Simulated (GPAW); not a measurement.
## Short convergence ladders for ZrB2 (P6mm, 3 atoms in the cell)

```yaml
crystal:
  lattice:
    - [1.59292, -2.75903, 0.00000]
    - [1.59292, 2.75903, 0.00000]
    - [0.00000, 0.00000, 3.54765]
  atoms:
    - { symbol: Zr, position: [0.00000, 0.00000, 0.01409] }
    - { symbol: B, position: [0.33333, 0.66667, 0.50000] }
    - { symbol: B, position: [0.66667, 0.33333, 0.50000] }
```

Base method: PBE, GPAW PAW datasets PBE (gpaw-data 1.0.1) (plane waves; GPAW).

Base settings: mode = pw; ecut = 900 eV; xc = PBE; kpts = 6 6 4; mesh shift (steps) = 0 0 0; occupations.name = fermi-dirac; occupations.width = 0.1 eV; nbands = -9; symmetry.symmorphic = false; symmetry.tolerance = 0.0005.

The count of work is k-points × plane waves × bands × iterations; it is no time. Core times come from one kind of shared machine, to one figure; runs under 30 s give none.

**The k-point mesh at a smearing width of 0.02 eV**

In this ladder: occupations.width = 0.02 eV.

Only quantities that move along the ladder and can be compared are tabulated.

```tsv
kpts	free energy less the last step's (meV/atom)	largest difference of a force vector from the last step's (eV/Å)	count of work / last	core time / last (rough)
4 4 3	16.60	0.024	0.014	–
5 5 4	8.63	0.049	0.027	–
6 6 5	14.72	0.038	0.037	–
9 9 7	3.09	0.003	0.086	0.1
13 13 10	-0.34	0.006	0.22	0.2
19 19 15	-0.13	0.001	0.57	0.5
23 23 18	0.00	0.000	1.0	1
```

Coarsest kpts that holds the free energy within 2 meV/atom of the last step, with all finer ones: 13 13 10, at 0.22 of the last step's count of work and about 0.2 of the last step's time; the step before is off by 3.1 meV/atom.

Coarsest kpts that holds the forces within 0.01 eV/Å of the last step, with all finer ones: 9 9 7, at 0.086 of the last step's count of work and about 0.1 of the last step's time; the step before is off by 0.038 eV/Å.

**The width of Gaussian smearing**

In this ladder: kpts = 10 10 7; occupations.name = methfessel-paxton; occupations.order = 0.

Narrow widths need finer meshes than wide ones, so the last steps can hold mesh noise.

Only quantities that move along the ladder and can be compared are tabulated; pressure and forces are left out, as mesh noise rules them at narrow widths.

| occupations.width | free energy less the last step's (meV/atom) | energy extrapolated to zero width less the last step's (meV/atom) |
|---|---|---|
| 1 eV | -31.31 | 4.63 |
| 0.5 eV | -7.63 | -1.17 |
| 0.3 eV | -3.03 | -0.60 |
| 0.1 eV | 0.00 | 0.00 |

State of the energy extrapolated to zero width at the end of the ladder: still drifting one way, by 1.2 meV/atom over the last two steps, so the last step is no safe reference.

Widest occupations.width that holds the free energy within 5 meV/atom: not settled: the last two steps still differ by 3.0 meV/atom, over half the tolerance, so the ladder does not show it.

The extrapolation to zero width removes most of the smearing's effect on the energy.

**The setting conv density**

Moved along: convergence.energy, convergence.eigenstates.

The mesh stays at the base's, so the ladder's end is converged at best in this setting alone.

Only quantities that move along the ladder and can be compared are tabulated.

```csv
convergence.density,largest difference of a force vector from the last step's (eV/Å)
0.01 e/electron,0.038
0.001 e/electron,0.015
0.0001 e/electron,0.008
1e-06 e/electron,0.000
1e-07 e/electron,0.000
```

Coarsest convergence.density that holds the forces within 0.02 eV/Å of the last step, with all finer ones: 0.001 e/electron; the step before is off by 0.038 eV/Å.

On the base run: the starting cell has typed, rounded lattice constants, without a prior relaxation at this level. Its lattice was rescaled by up to half a per cent. One atom was moved a little off its site on purpose. Without a gap this mesh is coarse (it stands for a supercell whose shortest vector is 14 Å).

Left out of this page: 2 runs of the series outside the window shown, repeating another row's setting, or not comparable.
